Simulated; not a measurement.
Consider FeB (space group Cmcm, No. 63; a = 2.831 Å, b = 7.384 Å, c = 2.958 Å; ferromagnetic; a cell from a computed database, its experimental status unchecked; relaxed with 0.1 eV smearing). Axes: x, y, z lie along a, b, c of the conventional cell.

Computed with plane-wave PAW DFT at the PBEsol level (unnamed code 420 eV), without spin-orbit coupling.

The change: tensor shear ε_yz = +1.30 % (engineering shear γ = 0.0260); the atoms relax in the strained cell.

### Question
Estimate the effect on the energy relative to the base and stress.

### Answer
The energy grows by 3.2 meV/atom; the stress (xx, yy, zz, yz, xz, xy; compression positive) comes out as (0.0, 0.3, 0.2, -5.1, 0.0, 0.0) GPa.

The magnetic state is the one reached from the starting moments; the real material's order can differ, and small cells can't hold many antiferromagnetic ones. Stability against distortions was not tested.
